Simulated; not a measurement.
Starting geometry of a relaxation of a model of amorphous Ga24O41Ta2, as a machine-learned potential (CHGNet) left it. It is a model cell: composition and starting density were chosen by hand, and all elements were melted together.

```
Ga24Ta2O41
1.0
    9.43188     0.00000     0.00000
    0.00000     9.43188     0.00000
    0.00000     0.00000     9.43188
Ga O Ta
24 41 2
Direct
  0.51246   0.33332   0.34506
  0.82338   0.27303   0.51233
  0.47373   0.18990   0.62582
  0.54329   0.54218   0.06948
  0.69269   0.57417   0.35999
  0.68288   0.29419   0.86074
  0.34451   0.57744   0.49530
  0.71830   0.79152   0.79684
  0.64549   0.89866   0.47876
  0.37765   0.84703   0.66369
  0.87964   0.71989   0.09161
  0.91722   0.02975   0.31337
  0.01389   0.54357   0.37977
  0.42557   0.04374   0.93480
  0.76364   0.02213   0.01705
  0.50210   0.85685   0.19527
  0.05151   0.30619   0.93681
  0.92838   0.81206   0.54870
  0.84995   0.34841   0.16854
  0.19839   0.83852   0.33793
  0.16041   0.08599   0.53140
  0.98375   0.59584   0.82752
  0.94170   0.08529   0.73295
  0.24362   0.76655   0.98955
  0.37446   0.62255   0.97026
  0.19729   0.49100   0.39496
  0.32261   0.12121   0.08022
  0.90420   0.55919   0.20673
  0.31791   0.89571   0.85488
  0.53303   0.96931   0.34522
  0.87110   0.69752   0.70379
  0.85203   0.21243   0.31790
  0.03317   0.74408   0.39211
  0.85081   0.46732   0.46781
  0.82869   0.98509   0.48694
  0.02153   0.21269   0.57975
  0.79388   0.23725   0.71017
  0.11657   0.02074   0.34317
  0.15039   0.53518   0.75272
  0.58386   0.68054   0.20721
  0.06030   0.93679   0.63974
  0.55465   0.43990   0.89466
  0.39418   0.64116   0.68436
  0.66601   0.41859   0.21817
  0.86539   0.91681   0.15498
  0.32287   0.77835   0.47381
  0.30001   0.82605   0.17038
  0.34078   0.04416   0.59862
  0.53011   0.15619   0.81483
  0.03461   0.12316   0.89926
  0.51942   0.50839   0.44309
  0.72918   0.69066   0.96514
  0.57346   0.95446   0.03533
  0.76173   0.21831   0.02943
  0.90833   0.43833   0.91841
  0.04893   0.72158   0.97645
  0.40661   0.41901   0.17204
  0.33479   0.23221   0.35381
  0.05663   0.31210   0.14848
  0.58145   0.86498   0.66787
  0.24415   0.35879   0.95138
  0.80793   0.96264   0.83719
  0.37173   0.35490   0.65822
  0.61120   0.22994   0.48913
  0.75052   0.73626   0.44850
  0.26112   0.28260   0.17279
  0.33758   0.48185   0.80899
```

Method: PBE, scalar-relativistic without spin-orbit coupling (plane waves to 420 eV, PAW). Sampling: the zone centre alone; Fermi-Dirac width 0.02 eV; no spin polarisation. The cell may change its shape at fixed volume.

Neighbours within Ga-Ga 2.68 Å, Ga-O 2.30 Å, Ga-Ta 2.90 Å, O-O 1.58 Å, O-Ta 2.60 Å, Ta-Ta 3.12 Å count as bonded. Two cations that share two anions don't count as bonded, nor two that share one unless they lie closer than Ga-Ga 2.61 Å, Ga-Ta 2.82 Å, Ta-Ta 3.04 Å.

Task: What does the relaxation do?

Result: The energy falls by 39 meV/atom in 33 steps, and the largest force component goes from 0.44 to 0.022 eV/Å. The run converged. Stress components of up to 0.4 GPa stay. Mean coordination at one set of cut-offs (metal atoms count anions alone where O, N, F or Cl are present): Ga 4.33 to 4.50, O 2.80 to 2.90, Ta 5.50 to 5.50.

Task: Which 6 atoms move most, and how (Å, apart from the cell's own change and a common shift)?

Result: 
```json
[
 {"atom": "Ga17", "dx": "-0.39", "dy": "0.13", "dz": "-1.28"},
 {"atom": "Ga1", "dx": "-0.65", "dy": "0.39", "dz": "0.39"},
 {"atom": "Ga21", "dx": "0.15", "dy": "0.36", "dz": "-0.67"},
 {"atom": "O33", "dx": "0.53", "dy": "-0.32", "dz": "0.44"},
 {"atom": "O50", "dx": "0.42", "dy": "0.31", "dz": "-0.51"},
 {"atom": "O30", "dx": "0.66", "dy": "-0.12", "dz": "-0.27"}
]
```
